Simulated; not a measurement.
Effect of uniaxial strain ε_zz = +1.00 % on CdI2

The parent structure is CdI₂ in the CdI2 type structure (space group P-3m1, No. 164; a = 4.153 Å, c = 6.551 Å; layered, stacked along the Cartesian z axis). Axes: x lies along a and z along c of the hexagonal cell.

The change: the cell is stretched by 1.00 % along z with no lateral relaxation; the atoms relax in the strained cell.

Level of theory: PBEsol-D3(BJ), without spin-orbit coupling. Γ-centred 9×9×5 mesh, Fermi–Dirac width 0.05 eV.

```json
[
 {"quantity": "volume per atom", "base": "32.61 Å³", "changed": "32.94 Å³", "shift": "+0.33 Å³"},
 {"quantity": "energy relative to the base (free energy F)", "base": "0 meV/atom", "changed": "+0.3 meV/atom", "shift": "+0.3 meV/atom"},
 {"quantity": "pressure (mean of the normal stresses, compression positive)", "base": "0.00 GPa", "changed": "-0.20 GPa", "shift": "-0.20 GPa"},
 {"quantity": "band gap", "base": "2.17 eV", "changed": "2.18 eV", "shift": "+0.01 eV"},
 {"quantity": "gap character", "base": "indirect, K–Γ (77 % along) → k = (0, 0.444, -0.400) in the run's primitive reciprocal basis", "changed": "indirect, k = (0, 0.111, 0.200) in the run's primitive reciprocal basis → k = (0, 0.444, -0.400) in the run's primitive reciprocal basis", "shift": "–"},
 {"quantity": "smallest direct gap", "base": "2.56 eV", "changed": "2.60 eV", "shift": "+0.04 eV"},
 {"quantity": "width of the top valence band", "base": "1.54 eV", "changed": "1.48 eV", "shift": "-0.06 eV"},
 {"quantity": "stress (xx, yy, zz, yz, xz, xy; compression positive)", "base": "–", "changed": "(-0.14, -0.14, -0.32, 0.00, 0.00, 0.00) GPa", "shift": "–"}
]
```

Spin-orbit coupling, missing from the scalar runs, can matter with I. The band edges are the extremes among the sampled mesh and path points only, so the 0.01 eV change of the indirect gap and the move of the valence-band top are not resolved. Stability against distortions was not tested.
